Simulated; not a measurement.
Data:

```
CELL_PARAMETERS angstrom
      1.79385     1.03568     5.85898
     -1.79385     1.03568     5.85898
      0.00000    -2.07135     5.85898
ATOMIC_POSITIONS crystal
  Hf 0.00000 0.00000 0.00000
  Zr 0.50000 0.50000 0.50000
  O  0.62557 0.62557 0.62557
  O  0.12444 0.12444 0.12444
  O  0.87556 0.87556 0.87556
  O  0.37443 0.37443 0.37443
```

No spin polarisation.

The values are results of DFT with r2SCAN, PAW potentials and a 500 eV plane-wave cutoff, no spin-orbit coupling, not measurements. Γ-centred 11×11×11 mesh, Fermi–Dirac width 0.05 eV.

Question: Predict the band gap and gap character.

Answer: 
* **Band gap**: 3.98 eV
* **Gap character (in this cell's own zone, which can be folded)**: indirect, F → Γ

These are small ordered cells, not random alloys; other orderings at the same x differ. Spin-orbit coupling, missing from the scalar runs, can matter with Hf. No phonon test of stability was made. The cell was made from HfO2 by this change: x(Zr) = 0.5, 6 atoms, R-3m.
